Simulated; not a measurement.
**Energy of ZrGe (space group No. 187) less that of ZrGe (space group No. 62), by level of theory**

The No. 187 cell is a hypothetical one of the WC type; the No. 62 cell is of the FeB type. No measured value is used here.

```json
[
 {"level (code)": "PBE", "value (meV/atom)": "355"},
 {"level (code)": "PBEsol", "value (meV/atom)": "380"},
 {"level (code)": "PBE-D3(BJ)", "value (meV/atom)": "370"}
]
```

Each level is taken at its own relaxed cell. The program's density-functional and Hartree–Fock values are scalar-relativistic unless marked +SOC, with PAW data made under PBE.

The program is a first-principles code.
